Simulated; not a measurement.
**Input and output of a self-consistent single point for KCl (Fm-3m, 2 atoms in the cell) (unnamed code)**

Computed with HSE06, default PAW files made with PBE (plane waves; the unnamed code).

Input:

Unnamed-code input:
```yaml
# KCl
crystal:
  lattice:
    - [0.00000000, 3.14187000, 3.14187000]
    - [3.14187000, 0.00000000, 3.14187000]
    - [3.14187000, 3.14187000, 0.00000000]
  atoms:
    - { symbol: K, position_ang: [0.00000000, 0.00000000, 0.00000000] }
    - { symbol: Cl, position_ang: [3.14187000, 3.14187000, 3.14187000] }
basis:
  ecutwfc: 30.9 Ry
kpoints:
  mp_grid:
    grid: [8, 8, 8]
hamiltonian:
  xc: hse06
  pseudopotentials:
    kind: paw
scf:
  occupations:
    method: fixed
output:
  forces: true
  eigenvalues: true
  stress: true
```

The program printed (abridged):

```
WARN output.stress: scf.convergence.dr2_threshold = 1e-7 eV (the SCF's general default) is looser than the 2e-10 eV advised for a printed stress (1e-10 eV for …
WARN output.stress: scf.exx.energy_threshold = 1e-6 eV is looser than the 2e-8 eV advised for a stress under a hybrid functional (1e-8 eV for each atom of the …
WARN dft: RAYON_NUM_THREADS=1 ignored (pool sized by the plan → 1); use --threads N
Pseudopotentials: kind: paw
Pseudopotential: K, paw, valence charge 9
Pseudopotential: Cl, paw, valence charge 7
davidson cushion auto → on  (no smearing: the cushion is to keep the highest requested band from converging to the state above it …
Crystal: 2 atoms, lattice volume = 62.029 Å³
Basis set: ecut = 420.4159175005146 eV, 1243 PW (Γ), exchange–correlation on 60×60×60 points (8 copies of the dense FFT grid, shifted against one another)
Bands: 12, of which v1, the nominal top of the filled ones, is band 8 counted from 1 (7 counted from 0)
Symmetry: 48 space group operations
Space group: Fm-3m (ITA 225), of the structure as read, at distance tolerance 4.0e-5 Å
k-points: 29 of 512
PAW frozen core: K, regenerated for the run's functional, and the local potential with it
PAW frozen core: Cl, regenerated for the run's functional, and the local potential with it
Initial density: superposition of atomic densities (neutral atoms: chi_scale 0, normalization atom), corrected by the library's trained network
Initial wavefunctions: pseudopotential atomic-orbital guess
Eigensolver: davidson
Functional: x = pbe(κ = 0.804, μ = 0.2195149727645171), c = pbe(β = 0.06672455060314922), warm-up for x = pbe(κ = 0.804, μ = 0.2195149727645171) + 0.25 (exact − pbe) at short range (hse, ω = 0.20786987370883472 Å⁻¹), c = pbe(β = [...]
   [... inner SCF lines left out ...]
SCF 1 stopped early in 2 iterations: F = -2621.217325 eV  dr2 = 9.78e-6
Functional: x = pbe(κ = 0.804, μ = 0.2195149727645171) + 0.25 (exact − pbe) at short range (hse, ω = 0.20786987370883472 Å⁻¹), c = pbe(β = 0.06672455060314922); HSE06 as pw.x's `hse` composes it (authors' and Libxc's form: `xc: wpbeh`)
Exchange kernel: α = 0.2500, screened, ω = 0.2079 Å⁻¹, Wigner–Seitz truncation, v(0) = 1046.9322 eV·Å³, q-mesh 8×8×8, nearest image of the exchange supercell L = 35.55 Å, pair-density grid 18×18×18, without the augmentation charges, whose exchange [...]
SCF 2 stopped early in 4 iterations: F = -2622.887654 eV  dr2 = 1.41e-6
hybrid outer 1: dexx = +1.731e-3 eV, tail = 6.51e-6 eV
Exchange kernel: α = 0.2500, screened, ω = 0.2079 Å⁻¹, Wigner–Seitz truncation, v(0) = 1046.9322 eV·Å³, q-mesh 8×8×8, nearest image of the exchange supercell L = 35.55 Å, pair-density grid 18×18×18, without the augmentation charges, whose exchange [...]
SCF 3 converged in 4 iterations: F = -2622.887678 eV  dr2 = 3.76e-10
hybrid outer 2: dexx = +2.362e-7 eV, tail = 3.23e-9 eV, Δε = 1.31e-3 eV (about 3.07e-5 eV left of the loop's levels)
hybrid SCF converged: 2 outer / 8 inner (+2 warm-up), last move |dexx| = 2.36e-7 eV, tail = 3.23e-9 eV
Stability not checked (fock_operator)
Free energy (F): -2622.887678 eV
Frozen-core exchange: fock
Harris-Foulkes:  -2622.887678 eV  (|F-HF|=1.22e-10)
Internal energy: -2622.887678 eV  (E = F + TS)
E sigma→0 (E₀):  -2622.887678 eV
Fermi energy:    -0.103759 eV
--- Per-component energies (eV) ---
  E_band       = -157.378131
  E_kinetic    = 416.337652
  E_local      = -833.088587  (includes V_loc(G=0)·N_el)
  E_nonlocal   = 40.929134
  E_hartree    = 279.544936
  E_xc         = -194.747050
  E_vxc        = -228.972675  (∫ρ·V_xc dr)
  E_exx        = -39.489837  (= α·E_x^exact, valence–valence)
  E_paw        = -1451.872681  (= ΣΔE_a)
  E_vpaw       = -32.694002  (= ΣTr[D̂ρ^β])
  E_aug_tail   = 0.000085  (compensation charges beyond the density's cutoff)
  E_ewald      = -840.249053
  E_core_change = -0.252277  (= ΣΔE_core)
  E_smearing   = -0.000000  (= −TS)
  E_closure    = -0.000000  (closes the sum)
  Σ components = -2622.887678   (vs F -2622.887678, Δ=4.55e-13)
--- Forces (eV/Å), atoms counted from 1 ---
  atom   1  K     -0.00000000     0.00000000     0.00000000
  atom   2  Cl     0.00000000    -0.00000000     0.00000000
  max |Σ_I F_I| component: 8.02e-30 eV/Å
--- Stress (GPa, compression-positive) ---
        0.536738       0.000000      -0.000000
        0.000000       0.536738       0.000000
        0.000000       0.000000       0.536738
  P = ⅓ Tr σ = 0.5367 GPa (5.367 kbar)
  The stress holds the Pulay correction. Without it, at fixed plane waves, as pw.x and ABINIT print it: P = 0.5332 GPa
--- Band table (eV; the first three rows and the last of 29) ---
  k-point 0: bands = ["-29.3227", "-13.3674", "-11.4331", "-11.4331", "-11.4331", "-0.1038", "-0.1038", "-0.1038", "6.4119", "9.8085", "9.8085", "9.8085"]
  k-point 1: bands = ["-29.3210", "-13.3921", "-11.4341", "-11.4341", "-11.3982", "-0.2964", "-0.1564", "-0.1564", "6.7935", "9.6562", "10.0171", "10.0171"]
  k-point 2: bands = ["-29.3170", "-13.4488", "-11.4365", "-11.4365", "-11.3167", "-0.7097", "-0.2796", "-0.2796", "7.6973", "9.5233", "10.6104", "10.6104"]
  k-point 28: bands = ["-29.3079", "-13.3416", "-11.5373", "-11.5373", "-11.3503", "-0.6170", "-0.6055", "-0.6055", "9.3628", "9.3628", "10.8840", "11.4891"]
```

The run converged, with 10 iterations in all over 3 SCF loops.

The starting cell comes from a database of computed structures (which also holds hypothetical and non-ambient phases and stackings), without a prior relaxation at this level. The unnamed code's pressure includes its estimate of the finite-basis (Pulay) stress.

Cost on one core of a shared machine: roughly 3 min.
